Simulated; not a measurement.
Base system: Cu in the fcc (Cu type) structure (space group Fm-3m, No. 225; a = 3.577 Å).

The other end (x = 1) is Ag in the fcc (Cu type) structure (space group Fm-3m, No. 225): 17.30 Å³/atom, gap zero.

Computed with r2SCAN, scalar-relativistic without spin-orbit coupling.

Before the change:

| Quantity | Result |
|---|---|
| Band gap | zero |

Modification: a fraction x = 0.25 of the Cu sites is given to Ag, ordered in a cell of 4 atoms (starting symmetry Cmmm) and fully relaxed.

Tabulated Pauling electronegativity and covalent radius: Cu 1.90, 1.32 Å; Ag 1.93, 1.45 Å.

Starting cell:

```yaml
crystal:
  lattice:
    - [0.00000, -1.86163, -1.86163]
    - [-3.72326, 1.86163, -1.86163]
    - [3.72326, 1.86163, -1.86163]
  atoms:
    - { symbol: Ag, position: [0.00000, 0.00000, 0.00000] }
    - { symbol: Cu, position: [0.50000, 0.00000, 0.50000] }
    - { symbol: Cu, position: [0.50000, 0.50000, 0.00000] }
    - { symbol: Cu, position: [0.00000, 0.50000, 0.50000] }
```

**Question.** Estimate the effect on the mixing energy, band gap and deviation of the volume from the linear.

**Answer.** The mixing energy comes out as +0.12 eV/atom (to 0.01 eV only: unlike meshes or grids); the band gap is still zero; the deviation of the volume from the linear (Vegard-type) interpolation is +0.8 %.

These are small ordered cells, not random alloys; other orderings at the same x differ. No phonon test of stability was made. The final runs are not spin-polarised.
